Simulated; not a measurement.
Base system: MoSi₂ (space group I4/mmm, No. 139; a = 3.217 Å, c = 7.875 Å; relaxed with 0.1 eV smearing). Axes: x, y, z lie along a, b, c of the conventional cell.

Method: DFT with PBE, PAW potentials and a 420 eV plane-wave cutoff, spin-orbit coupling left out.

Strains are applied to the cell and any free atomic positions relax.

One change was made to it. Results:

| quantity | base | after |
|---|---|---|
| shortest interatomic distance | 2.597 Å | 2.591 Å |
| energy relative to the base (free energy F) | 0 meV/atom | +16 meV/atom |

Q: Which change produced these results?
A. uniaxial strain ε_xx = +0.50 %
B. uniaxial strain ε_xx = −2.50 %
C. uniaxial strain ε_xx = −3.00 %
D. uniaxial strain ε_xx = −0.50 %

A: C, uniaxial strain ε_xx = −3.00 %. For comparison, the energy relative to the base in the other runs: uniaxial strain ε_xx = +0.50 % gives +0.4 meV/atom; uniaxial strain ε_xx = −0.50 % gives +0.4 meV/atom; uniaxial strain ε_xx = −2.50 % gives +11 meV/atom.

No phonon test of stability was made. The final runs are not spin-polarised.
